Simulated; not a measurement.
Relaxation of the outer planes of the (101) surface of rutile RuO2 in its 1x1 cell (cut with top plane 2 O, bottom plane 2 O), outermost plane spacing 0.78 Å in the ideal cut.

These are PBE (plane waves to 420 eV, PAW) values and carry that method's errors.

Set-up: 30 atoms, O20Ru10, 11.8 Å thick at the start; mesh 8x7x1; 0.1 eV smearing; dipole correction on; all atoms relaxed; start symmetry kept, larger cells not searched; no spin, no spin-orbit, no U.

```json
[
 {"plane": "1", "atoms": "2 O", "bulk spacing to the next (Å)": "0.785", "relaxed spacing (Å)": "___", "change (%)": "___", "rumpling (Å)": "0.00"},
 {"plane": "2", "atoms": "2 Ru", "bulk spacing to the next (Å)": "0.785", "relaxed spacing (Å)": "0.744", "change (%)": "-5.1", "rumpling (Å)": "0.00"}
]
```

Fill in the missing entries.


- 1, relaxed spacing (Å): 0.736
- 1, change (%): -6.2
